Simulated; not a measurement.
The parent structure is Ag in the fcc (Cu type) structure (space group Fm-3m, No. 225; a = 4.148 Å; relaxed with 0.1 eV smearing). Axes: x, y, z lie along the cube axes.

Method: PBE (PAW; 420 eV plane waves; scalar-relativistic without spin-orbit coupling).

Strains are applied to the cell and any free atomic positions relax.

One change was made to it. Results:

The pressure (mean of the normal stresses, compression positive) goes from zero to 3.0 GPa; the energy grows by 5.9 meV/atom; the shortest interatomic distance shrinks by 0.0437 Å, from 2.933 Å to 2.890 Å.

Question: Name the change that was made.
A) uniaxial strain ε_zz = +2.50 %
B) uniaxial strain ε_zz = −3.00 %
C) uniaxial strain ε_zz = −1.00 %
D) uniaxial strain ε_zz = +1.50 %
E) uniaxial strain ε_zz = −2.50 %

Answer: B, uniaxial strain ε_zz = −3.00 %. For comparison, the energy relative to the base in the other runs: uniaxial strain ε_zz = −1.00 % gives +0.6 meV/atom; uniaxial strain ε_zz = −2.50 % gives +4.0 meV/atom; uniaxial strain ε_zz = +1.50 % gives +1.3 meV/atom; uniaxial strain ε_zz = +2.50 % gives +3.6 meV/atom.

Stability against distortions was not tested.
